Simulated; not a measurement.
Cl on the 1x1 (111) surface of fcc Cu, one in a 2x2 cell: adsorption energies (eV for each) against ½ Cl2(g) (plane waves, PAW). Structures relaxed with PBE; the other functionals are single points on them, with slab and gas at the same level. No dispersion, zero-point or thermal terms. Rows are starts at which the adsorbate stayed.

Set-up: 17 atoms, 6.2 Å thick at the start under the adsorbate (thin: gaps and levels are the slab's own); mesh 6x6x1; 0.1 eV smearing; dipole correction on; 8 atoms held, the rest relaxed; each run with such symmetry as its start has; no spin, no spin-orbit, no U, no dispersion correction.

| site | PBE | RPBE | r2SCAN |
|---|---|---|---|
| top Cu | -1.35 | … | -1.67 |
| hollow Cu-Cu-Cu over Cu at depth 2.1 Å | -1.73 | … | -2.13 |
| hollow Cu-Cu-Cu over Cu at depth 4.1 Å | -1.74 | … | -2.14 |
| bridge Cu-Cu (span 2.6 Å) | -1.67 | … | -2.05 |

**Question.** Some entries are withheld; supply them.

**Answer.** 
- top Cu, RPBE: -1.21
- hollow Cu-Cu-Cu over Cu at depth 2.1 Å, RPBE: -1.51
- hollow Cu-Cu-Cu over Cu at depth 4.1 Å, RPBE: -1.52
- bridge Cu-Cu (span 2.6 Å), RPBE: -1.47

RPBE moves the energies by 0.20 eV on average against PBE and the two lowest sites lie within 0.02 eV at both levels. r2SCAN moves the energies by -0.37 eV on average against PBE and the two lowest sites again lie within 0.02 eV at both levels.

The program is a first-principles code.
